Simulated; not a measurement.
Base system: HfO2 in the fluorite structure (space group Fm-3m, No. 225; a = 5.098 Å). Axes: x, y, z lie along the cube axes.

(Cell as relaxed with PBE.)

Levels (PAW, earlier PAW set): PBE (420 eV, no SOC); r2SCAN (500 eV, without spin-orbit coupling).

Each level relaxes its own structure.

```csv
base,PBE,r2SCAN
volume per atom,11.04 Å³,10.79 Å³
lattice parameter a,5.098 Å,5.059 Å
band gap,3.75 eV,4.30 eV
```

Now apply this change: biaxial strain −1.84 %, plane normal [110], relaxed out of plane (Cartesian); in-plane vectors clamped, the third vector and the atoms free.

| quantity | PBE | r2SCAN |
|---|---|---|
| energy relative to the base (free energy F) | +9.8 meV/atom | (withheld) |
| mean in-plane stress (compression positive) | +7.9 GPa | (withheld) |
| volume per atom | 10.82 Å³ | (withheld) |

Given the PBE results, estimate those of r2SCAN.


- energy relative to the base (free energy F), r2SCAN: +11 meV/atom
- mean in-plane stress (compression positive), r2SCAN: +8.8 GPa
- volume per atom, r2SCAN: 10.57 Å³

PBE's energy relative to the base lies 0.8 meV/atom below r2SCAN's; PBE's in-plane stress lies 0.9 GPa below r2SCAN's; PBE's volume per atom lies 0.25 Å³ above r2SCAN's (2.4 %). Neither level is exact; r2SCAN is the comparison here, not a measurement.

With Hf present, leaving out spin-orbit coupling can change the band edges. Stability against distortions was not tested. This is not the structure that HfO2 has at room temperature and ambient pressure.
